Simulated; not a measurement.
## FeO with two functionals, O → F

Start from FeO in the rock salt structure (space group Fm-3m, No. 225; a = 4.3090 Å; ferromagnetic).

(Cell as relaxed with PBE.)

Levels (PAW): PBE (420 eV, spin-orbit coupling left out); PBEsol (420 eV, spin-orbit coupling left out).

Each level relaxes its own structure.

```csv
base,PBE,PBEsol
volume per atom,10.00 Å³,9.57 Å³
lattice parameter a,4.309 Å,4.246 Å
band gap,zero,zero
largest site moment,3.45 μB,3.42 μB
```

Now apply this change: F takes the place of O on all its sites, then cell and atoms are relaxed.

| quantity | PBE | PBEsol |
|---|---|---|
| lattice parameter a | 4.623 Å | 4.522 Å |
| magnetic state | ferromagnetic | ferromagnetic |
| largest site moment | 3.11 μB | 3.07 μB |

PBE's lattice parameter a lies 0.1003 Å above PBEsol's (2.2 %); the two agree on the magnetic state. Neither level is exact; PBEsol is the comparison here, not a measurement.

Stability against distortions was not tested. As relaxed here, FeF is a hypothetical phase, not in the database extracts checked. No Hubbard U is applied and the magnetic state is the run's own (FeF ferromagnetic; FeO ferromagnetic); other magnetic orders, which need larger cells, were not tried and can change the gap. In its common phase, real FeO is an antiferromagnetic insulator at low temperature.
